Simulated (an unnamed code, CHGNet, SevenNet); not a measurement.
## RhB (P6₃/mmc, No. 194, 4 atoms in the cell; start mp-567164): lattice parameter a by level of theory

No measured value is used here.

| level (code) | value (Å) |
|---|---|
| CHGNet 0.3.0 | 3.385 |
| CHGNet-r²SCAN | 3.349 |
| SevenNet-0 | 3.384 |
| LDA (unnamed code) | 3.337 |
| PBEsol (unnamed code) | 3.356 |
| r²SCAN (unnamed code) | 3.361 |

The crystal itself was run without spin with LDA, PBEsol, r²SCAN; a magnetic state was not tried in these runs. CHGNet 0.3.0, CHGNet-r²SCAN, SevenNet-0, LDA, PBEsol, r²SCAN: the relaxation could not lower the start's symmetry, so the cell can be a saddle point above a distorted one. LDA, PBEsol, r²SCAN: the run has no spin polarisation, so it can have missed a magnetic state. Cutoffs differ between the levels. The unnamed code's density-functional and Hartree–Fock values are scalar-relativistic unless marked +SOC, with PAW data made under PBE.

Machine-learned potentials (CHGNet 0.3.0, CHGNet-r²SCAN, SevenNet-0) are trained on DFT data: a solid inside that data is no test of them.

A start named mp-… is a Materials Project structure, which need not be a measured phase.

The unnamed code is a quantum-chemistry and plane-wave program.
